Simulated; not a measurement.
Base system: CsPbCl$_{3}$ in the cubic perovskite structure (space group Pm-3m, No. 221; a = 5.736 Å).

(Cell as relaxed with PBE.)

Levels (PAW): PBE (420 eV, without spin-orbit coupling); r2SCAN (500 eV, scalar-relativistic without spin-orbit coupling).

Each level relaxes its own structure.

| base | PBE | r2SCAN |
|---|---|---|
| volume per atom | 37.74 Å³ | 36.52 Å³ |
| lattice parameter a | 10.839 bohr | 10.721 bohr |
| band gap | 2.21 eV | 2.46 eV |

Now apply this change: full substitution Cl → Br, then cell and atoms are relaxed.

```tsv
quantity	PBE	r2SCAN
shift of the gap caused by the change	-0.43 eV	…
electron mass (degenerate bands, along [100])	0.091, 0.84, 0.84 mₑ (at R)	…
lattice parameter a	11.344 bohr	…
band gap	1.78 eV	…
```

Problem. What does r2SCAN give?

Solution. 
- shift of the gap caused by the change, r2SCAN: -0.42 eV
- electron mass (degenerate bands, along [100]), r2SCAN: 0.091, 0.82, 0.82 mₑ (at R)
- lattice parameter a, r2SCAN: 11.220 bohr
- band gap, r2SCAN: 2.03 eV

PBE's lattice parameter a lies 0.1232 bohr above r2SCAN's (1.1 %); PBE's band gap lies 0.25 eV below r2SCAN's. Neither level is exact; r2SCAN is the comparison here, not a measurement.

With Pb present, leaving out spin-orbit coupling can change the band edges. Effective masses come from finite differences of ±0.01 Å⁻¹. No phonon test of stability was made. Many cubic perovskites are stable only at high temperature; tilts and polar distortions were not tested. This is not the structure that CsPbBr3 has at room temperature and ambient pressure. This is not the structure that CsPbCl3 has at room temperature and ambient pressure.
